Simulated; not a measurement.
Fluorite PtAl2, treated with r²SCAN (plane waves, PAW).

Settings: plane-wave cutoff 600 eV, 20×20×20 k mesh, Fermi–Dirac smearing of the program's default width, scalar-relativistic PAW data made under PBE.

Computed at the level's own relaxed cell.

Elastic tensor (GPa, Voigt notation, ions relaxed):

```
  191.0   117.0   117.0     0.0     0.0     0.0
  117.0   191.0   117.0     0.0     0.0     0.0
  117.0   117.0   191.0     0.0     0.0     0.0
    0.0     0.0     0.0    50.2     0.0     0.0
    0.0     0.0     0.0     0.0    50.2     0.0
    0.0     0.0     0.0     0.0     0.0    50.2
```

Problem. Work out the Voigt, Reuss and Hill averages of the bulk and shear moduli, Young's modulus and Poisson's ratio from the printed constants.

Solution. K_V = [C11 + C22 + C33 + 2(C12 + C13 + C23)]/9 = [573.0 + 2 × 351.0]/9 = 141.7 GPa. G_V = [573.0 − 351.0 + 3 × 150.6]/15 = 44.9 GPa. From the compliances S = C⁻¹, K_R = 141.7 and G_R = 43.9 GPa. Hill means: K = 141.7, G = 44.4 GPa. E = 9KG/(3K + G) = 121 GPa, ν = (3K − 2G)/(6K + 2G) = 0.36, K/G = 3.19.

Spin–orbit coupling is not included.

The computed numbers hold no vibrational or temperature effects.
